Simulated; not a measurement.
## Worked sum: energy of one form of Zr over another

Subject: the energy of one form of Zr over another. The value is E(A) − E(B), in meV per atom.

A: Zr (bcc, Im-3m), 1 atom in the cell. Conventional cell: a = b = c = 3.5778 Å, α = β = γ = 90.00°.

B: Zr (hcp, P6₃/mmc), 2 atoms in the cell. Conventional cell: a = 3.2306 Å, b = 3.2306 Å, c = 5.1778 Å, α = 90.00°, β = 90.00°, γ = 120.00°.

The program with PAW potentials; structures come from PBE relaxations, nuclei static, no net charge. The program runs with its default PAW set. Other levels take these structures. The lattices are those relaxed with PBE, so at other levels the solids can be strained, which adds to the spread. Neither level's energies include a dispersion term. No phonons were computed, so the higher form may be unstable once its symmetry is let go.

Total energies of the cells in eV, at zero smearing width. They compare only within one column; the weights balance every element.

```json
[
 {"cell": "A: Zr (bcc)", "atoms": "1", "weight": "+2", "PBE": "-4183.75164", "PBEsol": "-4128.55524"},
 {"cell": "B: Zr (hcp)", "atoms": "2", "weight": "−1", "PBE": "-8367.67060", "PBEsol": "-8257.24768"}
]
```

PBE: 2 × (-4183.75164) − (-8367.67060) = 0.167 eV; dividing by 2 atoms gives 84 meV/atom.

PBEsol: 2 × (-4128.55524) − (-8257.24768) = 0.137 eV; dividing by 2 atoms gives 69 meV/atom.

What follows from the PBE value: Against the thermal energy at 300 K, k_BT = 25.9 meV, the difference of 83.7 meV per atom is 3.2 k_BT. To turn the order at 1000 K, where k_BT = 86.2 meV, the higher one would need 0.97 k_B per atom more entropy.
